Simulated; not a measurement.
# Smallest direct gap on the k points sampled of antifluorite Li2S at several levels of theory

No measured gap is used here.

Problem. Put these levels in order of the smallest direct gap on the k points sampled that they give for antifluorite Li2S, smallest first: Hartree–Fock, LDA, PBE, r²SCAN0.

Solution. LDA (4.02 eV), PBE (4.23 eV), r²SCAN0 (6.36 eV), Hartree–Fock (11.78 eV)

At these levels the smallest gap is indirect and lower: r²SCAN0 5.31, LDA 3.17, PBE 3.39, Hartree–Fock 10.45 eV. Computed values are for a static lattice.  Values are at the measured cell. Cutoffs and k meshes differ between the levels. The program's density-functional and Hartree–Fock values are scalar-relativistic unless marked +SOC, with PAW data made under PBE.
